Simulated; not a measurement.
Take Ag in the fcc (Cu type) structure (space group Fm-3m, No. 225; relaxed with 0.1 eV smearing) as the base.

```yaml
crystal:
  lattice:
    - [0.00000, 2.07447, 2.07447]
    - [2.07447, 0.00000, 2.07447]
    - [2.07447, 2.07447, 0.00000]
  atoms:
    - { symbol: Ag, position: [0.00000, 0.00000, 0.00000] }
```

Cartesian axes are those of the cell as printed.

All numbers come from plane-wave PAW DFT at the PBE level (unnamed code 420 eV), no spin-orbit coupling, earlier PAW set.

One thing is altered: the cell is compressed by 1.55 % along z with no lateral relaxation, atoms relaxed at fixed cell.

Predict the stress tensor and what it implies for the stiffness.

Stress of the strained cell less that of the base (GPa, compression positive):
```
    1.3     0.0     0.0
    0.0     1.3     0.0
    0.0     0.0     1.8
```

Then −Δσ_ii/ε with ε = -0.0155 gives secant stiffness values (nonlinear terms included at this strain): C33 ≈ 115 GPa, C13 ≈ 87 GPa and C23 ≈ 87 GPa.

Stability against distortions was not tested.
